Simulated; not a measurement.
## Short convergence ladders for a (001) slab of LuAu2 (cut from a parent of space group no. 139; 6 atoms in the cell)

```
CELL_PARAMETERS angstrom
      3.66316     0.00000     0.00000
      0.00000     3.66316     0.00000
      0.00000     0.00000    21.40292
ATOMIC_POSITIONS crystal
  Lu 0.00000 0.00000 0.60445
  Au 0.50000 0.50000 0.67294
  Au 0.00000 0.00000 0.32706
  Lu 0.50000 0.50000 0.39555
  Au 0.00000 0.00000 0.46404
  Au 0.50000 0.50000 0.53596
```

Base method: LDA (PW92), default PAW files made with PBE (plane waves).

Base settings: basis.ecutwfc = 420 eV; kpoints.mp_grid.grid = 8 8 1; hamiltonian.xc = lda; hamiltonian.pseudopotentials = {kind: paw} (the program's default PAW files); scf.occupations.method = gaussian; scf.occupations.width = 0.1 eV.

The count of work is k-points × plane waves × bands × iterations; it is no time. 

**The k-point mesh**

Only quantities that move along the ladder and can be compared are tabulated.

```tsv
kpoints.mp_grid.grid	free energy less the last step's (meV/atom)	largest difference of a force vector from the last step's (eV/Å)	count of work / last
2 2 1	23.43	0.456	0.043
3 3 1	31.94	0.633	0.053
4 4 1	0.51	0.263	0.11
5 5 1	0.94	0.102	0.096
6 6 1	7.71	0.137	0.16
7 7 1	-3.31	0.062	0.14
8 8 1	2.07	0.068	0.19
9 9 1	-2.43	0.028	0.19
11 11 1	3.22	0.023	0.34
12 12 1	-1.61	0.016	0.36
14 14 1	1.12	0.010	0.46
17 17 1	0.39	0.018	0.58
20 20 1	-0.07	0.007	0.85
23 23 1	0.00	0.000	1.0
```

Coarsest kpoints.mp_grid.grid that holds the free energy within 5 meV/atom of the last step, with all finer ones: 7 7 1, at 0.14 of the last step's count of work; the step before is off by 7.7 meV/atom.

**The depth of the slab**

Surface energy = (E_slab − N e_bulk)/2A, with e_bulk from the bulk crystal on its finest mesh (1183 k-points); errors per atom of slab and bulk, whose meshes differ, grow with N. The bulk cell stands at -8.1 GPa at this level, so the slab is strained in the plane.

The mesh stays at the base's, so the ladder's end is converged at best in this setting alone.

Only quantities that move along the ladder and can be compared are tabulated.

```tsv
atoms	unrelaxed surface energy (J/m²)	count of work / last
6	1.767	0.081
12	1.745	0.29
18	1.737	0.55
24	1.744	1.0
```

Smallest size that holds the unrelaxed surface energy within 0.02 J/m² of the last step, with all finer ones: 12, at 0.29 of the last step's count of work; the step before is off by 0.023 J/m².

On the base run: the starting cell comes from a database of computed structures (which also holds hypothetical and non-ambient phases and stackings), without a prior relaxation at this level. The slab is cut from that crystal, and its faces are unrelaxed. Its lattice was rescaled by up to half a per cent.

Keys are those of the program.
